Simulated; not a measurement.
The parent structure is Al$_{4}$C$_{3}$ (space group R-3m, No. 166; a = 3.338 Å, c = 24.980 Å (hexagonal axes)).

Levels (PAW): PBEsol (420 eV, no spin-orbit coupling); r2SCAN (500 eV, scalar-relativistic without spin-orbit coupling).

The geometry is relaxed with PBEsol.

| Item | Result |
|---|---|
| PBEsol lowest conduction level above the VBM at special points | L 1.25 eV; F 1.36 eV; S₀ 2.20 eV; S₂ 2.20 eV |
| PBEsol smallest direct gap | 1.93 eV |
| PBEsol pressure | 0.00 GPa |

What does r2SCAN give at this geometry for the lowest conduction level above the VBM at special points, smallest direct gap and pressure?

The lowest conduction level above the VBM at special points becomes L 1.69 eV; F 1.79 eV; S₀ 2.73 eV; S₂ 2.73 eV (PBEsol: L 1.25 eV; F 1.36 eV; S₀ 2.20 eV; S₂ 2.20 eV); the smallest direct gap rises by 0.46 eV to 2.39 eV; the pressure goes from zero to -0.34 GPa.

Single points use the geometry relaxed with PBEsol. Their cutoffs differ, which shifts pressures a little. No phonon test of stability was made.
